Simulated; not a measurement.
**PbTiO3: point defects**

Take a 20-atom supercell of PbTiO3 (space group P4mm, No. 99; a = 3.8390 Å, c = 4.7815 Å) at its relaxed geometry as the base.

One neutral defect a cell, atoms relaxed at fixed cell.

Computed with PBE (PAW; 420 eV plane waves; no spin-orbit coupling).

| variant | pressure | total moment of the cell | gap of the supercell | largest displacement of a host atom from its site in the perfect cell |
|---|---|---|---|---|
| perfect supercell | 0.0 GPa | – | 1.97 eV | – |
| Pb on a Ti site (antisite), symmetric start | 4.6 GPa | 0.0 μB | 1.19 eV | 0.37 Å |
| Li interstitial (started 1.92 Å from the nearest host atom) | (withheld) | (withheld) | zero | (withheld) |
| Ti on a Pb site (antisite), symmetric start | -0.2 GPa | 1.3 μB | zero | 0.08 Å |

### Question
What belongs in the blanks?

### Answer

- Li interstitial (started 1.92 Å from the nearest host atom), pressure: 2.4 GPa
- Li interstitial (started 1.92 Å from the nearest host atom), total moment of the cell: 0.2 μB
- Li interstitial (started 1.92 Å from the nearest host atom), largest displacement of a host atom from its site in the perfect cell: 0.55 Å

Other magnetic orders, which the real material may have, were not ruled out. The cell is small, so the values are those of an ordered compound at a high defect concentration; dilute-limit values will differ. A case with no gap was solved on a k-mesh chosen for an insulator, which is coarse for it. Defects with a symmetric start kept the site's symmetry and may sit on a saddle; the others started slightly shaken. With Pb present, leaving out spin-orbit coupling can change the band edges. Seeded moments were not kept for Pb on a Ti site (antisite). No Hubbard U is applied, and correlation can decide whether such a compound is a metal. Spin-polarised in the final run: Pb on a Ti site (antisite), Li interstitial (started 1.92 Å from the nearest host atom) and Ti on a Pb site (antisite); the other runs are not.
